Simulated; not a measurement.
Starting structure for CH3 on the 1x1 (0001) surface of hcp Re, one in a 2x2 cell, started at the site 'hollow Re-Re-Re over Re at depth 2.1 Å'.

```yaml
crystal:
  lattice:
    - [5.55144, 0.00000, 0.00000]
    - [-2.77572, 4.80769, 0.00000]
    - [0.00000, 0.00000, 26.00000]
  atoms:
    - { symbol: Re, position: [0.33333, 0.16667, 0.37414] }
    - { symbol: Re, position: [0.33333, 0.66667, 0.37414] }
    - { symbol: Re, position: [0.83333, 0.16667, 0.37414] }
    - { symbol: Re, position: [0.83333, 0.66667, 0.37414] }
    - { symbol: Re, position: [0.16667, 0.33333, 0.45492] }
    - { symbol: Re, position: [0.16667, 0.83333, 0.45492] }
    - { symbol: Re, position: [0.66667, 0.33333, 0.45492] }
    - { symbol: Re, position: [0.66667, 0.83333, 0.45492] }
    - { symbol: Re, position: [0.33333, 0.16667, 0.54508] }
    - { symbol: Re, position: [0.33333, 0.66667, 0.54508] }
    - { symbol: Re, position: [0.83333, 0.16667, 0.54508] }
    - { symbol: Re, position: [0.83333, 0.66667, 0.54508] }
    - { symbol: Re, position: [0.16667, 0.33333, 0.62586] }
    - { symbol: Re, position: [0.16667, 0.83333, 0.62586] }
    - { symbol: Re, position: [0.66667, 0.33333, 0.62586] }
    - { symbol: Re, position: [0.66667, 0.83333, 0.62586] }
    - { symbol: C, position: [0.33333, 0.16667, 0.68970] }
    - { symbol: H, position: [0.51887, 0.16667, 0.70393] }
    - { symbol: H, position: [0.33333, 0.35220, 0.70393] }
    - { symbol: H, position: [0.14780, 0.98113, 0.70393] }
```

The numbers are results of PBE (plane waves to 420 eV, PAW), not measurements.

Set-up: 20 atoms, 6.5 Å thick at the start under the adsorbate (thin: gaps and levels are the slab's own); mesh 6x6x1; 0.1 eV smearing; dipole correction on; 8 atoms held, the rest relaxed; symmetry of the start imposed; no spin, no spin-orbit, no U, no dispersion correction. Held atoms (counted from 1): 1, 2, 3, 4, 5, 6, 7, 8.

Q: Which atoms move most when this structure relaxes, how far, and what energy is gained?

A: the energy falls by 0.49 eV. At the end it is bonded to 3 Re. In PBE it is, or lies within 0.03 eV of, the lowest of the starts that converged. Moves over a fifth of the largest (Å, atoms counted from 1):

```tsv
atom	Δx	Δy	Δz
H18	-0.13	0.51	0.10
H19	-0.38	-0.37	0.10
H20	0.51	-0.14	0.10
```

Path of the relaxation:

```csv
step,E − E_final (eV),largest force component (eV/Å)
1,0.486,1.140
2,0.259,1.285
3,0.057,0.399
4,0.006,0.145
5,0.000,0.009
6,0.000,0.009
```
